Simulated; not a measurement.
**TlBr: tensor shear ε_xy = +1.71 %**

The reference is TlBr in the CsCl type structure (space group Pm-3m, No. 221; a = 4.053 Å). Axes: x, y, z lie along the cube axes.

Perturbation: tensor shear ε_xy = +1.71 % (engineering shear γ = 0.0342), atoms relaxed at fixed cell.

Level of theory: Kohn–Sham DFT with the PBE functional, run with PAW and 420 eV plane waves, no spin-orbit coupling. Γ-centred 8×8×8 mesh, Fermi–Dirac width 0.05 eV.

| quantity | base | changed | shift |
|---|---|---|---|
| volume per atom | 33.29 Å³ | 33.28 Å³ | -0.01 Å³ |
| space group | Pm-3m (No. 221) | Cmmm (No. 65) | – |
| shortest interatomic distance | 3.510 Å | 3.470 Å | -0.040 Å |
| energy relative to the base (free energy F) | 0 meV/atom | +0.6 meV/atom | +0.6 meV/atom |
| pressure (mean of the normal stresses, compression positive) | -0.1 kbar | 0.3 kbar | +0.34 kbar |
| band gap | 1.99 eV | 1.98 eV | -0.01 eV |
| gap character | – | direct at S | – |
| electron mass | 0.18 mₑ along k, 0.24 mₑ across (at X) | 0.18 mₑ along k, 0.24 mₑ across (at X) | – |
| stress (xx, yy, zz, yz, xz, xy; compression positive) | – | (0.02, 0.02, 0.03, 0.00, 0.00, -0.18) GPa | – |

Final structure:

```
TlBr
1.0
    4.05322     0.06931     0.00000
    0.06931     4.05322     0.00000
    0.00000     0.00000     4.05322
Tl Br
1 1
Direct
  0.00000   0.00000   0.00000
  0.50000   0.50000   0.50000
```

With Tl present, leaving out spin-orbit coupling can change the band edges. The cells carry an imposed strain or load. Masses are band curvatures over ±0.01 Å⁻¹ around the edge. Along k means along the line from Γ to the band edge. No phonon test of stability was made. Labels are those of the standard path for the cell's own space group.
